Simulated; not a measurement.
Consider a (110) superlattice of 5 layers of AlN and 5 of TiN (both in the rock salt type), in-plane lattice that of AlN; the cell holds Al5N10Ti5 (AlN held in this type, which need not be the stable form). TiN is a metal, and barriers are from its Fermi level to the edges of the other layer.

Calculation: PBE (plane waves to 420 eV, PAW). No spin–orbit coupling; the runs are not spin-polarised. Its k-point mesh 13×9×3, Fermi–Dirac width 0.05 eV.

Task: Predict its period and band alignment.

Result: 
```
Property                                                                                Value
----------------------------------------------------------------------  ---------------------
period                                                                                14.97 Å
in-plane lattice vector                                                               2.878 Å
strain of bulk TiN held on this lattice, in plane and along the normal  -4.15 %, then +2.80 %
hole barrier (PBE)                                                                    1.57 eV
electron barrier (PBE)                                                                2.87 eV
```
